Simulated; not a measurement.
Given:

Host crystal: monoclinic ZrO2, with a band gap (PBE, scalar-relativistic without spin-orbit coupling).

End structure of Al on the 1x1 (100) surface of monoclinic ZrO2 (cut with top plane 2 O), one in a 1x1 cell, started at the site 'hollow O-O-O over O at depth 6.9 Å':

```yaml
crystal:
  lattice:
    - [5.24177, 0.00000, 0.00000]
    - [0.00000, 5.37884, 0.00000]
    - [0.00000, 0.00000, 29.00000]
  atoms:
    - { symbol: O, position: [0.19624, 0.87249, 0.33776] }
    - { symbol: O, position: [0.30376, 0.37249, 0.33776] }
    - { symbol: Zr, position: [0.07348, 0.16444, 0.37438] }
    - { symbol: Zr, position: [0.42652, 0.66444, 0.37438] }
    - { symbol: O, position: [0.74107, 0.90195, 0.40069] }
    - { symbol: O, position: [0.75893, 0.40195, 0.40069] }
    - { symbol: O, position: [0.24260, 0.43749, 0.42438] }
    - { symbol: O, position: [0.25740, 0.93749, 0.42438] }
    - { symbol: Zr, position: [0.55443, 0.17422, 0.45111] }
    - { symbol: Zr, position: [0.94557, 0.67422, 0.45111] }
    - { symbol: O, position: [0.66766, 0.50149, 0.48762] }
    - { symbol: O, position: [0.83234, 0.00149, 0.48762] }
    - { symbol: O, position: [0.17154, 0.67559, 0.51161] }
    - { symbol: O, position: [0.33712, 0.17017, 0.51343] }
    - { symbol: Zr, position: [0.05095, 0.99312, 0.54838] }
    - { symbol: Zr, position: [0.44805, 0.49277, 0.54898] }
    - { symbol: O, position: [0.75199, 0.73532, 0.57706] }
    - { symbol: O, position: [0.76317, 0.24759, 0.57618] }
    - { symbol: O, position: [0.25413, 0.24649, 0.60193] }
    - { symbol: O, position: [0.25499, 0.75631, 0.60026] }
    - { symbol: Zr, position: [0.56156, 0.99802, 0.62173] }
    - { symbol: Zr, position: [0.94736, 0.49607, 0.62721] }
    - { symbol: O, position: [0.69362, 0.26641, 0.66725] }
    - { symbol: O, position: [0.69450, 0.73379, 0.66789] }
    - { symbol: Al, position: [0.46649, 0.50118, 0.68857] }
```

Set-up: 25 atoms, 9.4 Å thick at the start under the adsorbate (thin: gaps and levels are the slab's own); mesh 4x4x1; 0.01 eV smearing; dipole correction on; 12 atoms held, the rest relaxed; no symmetry held; spin-polarised, no spin-orbit, no U, no dispersion correction. The starting moment vanished. At the end it is bonded to 2 O + 4 Zr. In PBE it is, or lies within 0.03 eV of, the lowest of the starts that converged.

A negative adsorption energy means that the adsorbate is more stable on the surface than in its reference.

**Question.** What is the computed gap of the slab on its k-mesh (unnamed code with PBE)?

**Answer.** 0.09 eV

**Question.** What highest filled level below the top vacuum level does PBE give?

**Answer.** 3.30 eV

**Question.** What change of the step from the bottom to the top vacuum level, against the clean slab does PBE give?

**Answer.** -0.85 eV

**Question.** What is the computed adsorption energy against an atom of fcc Al (PBE)?

**Answer.** 0.63 eV
